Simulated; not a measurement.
**What biaxial strain +2.00 %, plane normal [001], relaxed out of plane does to HgS**

Start from HgS in the zinc blende structure (space group F-43m, No. 216; a = 5.992 Å). Axes: x, y, z lie along the cube axes.

Now apply this change: tensile biaxial strain of 2.00 % in the plane normal to [001], as in epitaxy on a mismatched substrate; the out-of-plane cell vector and the atoms relax.

All numbers come from Kohn–Sham DFT with the PBE functional, run with PAW and 420 eV plane waves, no spin-orbit coupling. Settings: 10×10×10 k-points, 0.05 eV Fermi–Dirac smearing.

- Volume per atom = 27.14 Å³ (base 26.89 Å³)
- Space group = I-4m2 (No. 119) (base F-43m (No. 216))
- Energy relative to the base (free energy F) = +2.6 meV/atom
- Pressure (mean of the normal stresses, compression positive) = -0.5 GPa (base 0.0 GPa)
- Band gap = zero (base zero)
- Out-of-plane strain = -2.98 % (rough)

Cost of the whole job for the changed cell (relaxation, final SCF and bands): roughly 30 core-seconds.

Without a gap, meshes like the base's 10×10×10 leave anisotropic stresses uncertain by several tenths of a GPa, and small strain energies with them. Spin-orbit coupling, missing from the scalar runs, can matter with Hg. Stability against distortions was not tested. All final runs are without spin polarisation. Gaps under 0.05 eV, about the width of the smearing, are given as zero. A zero or small gap of HgS can be the functional's error rather than a property of the material.
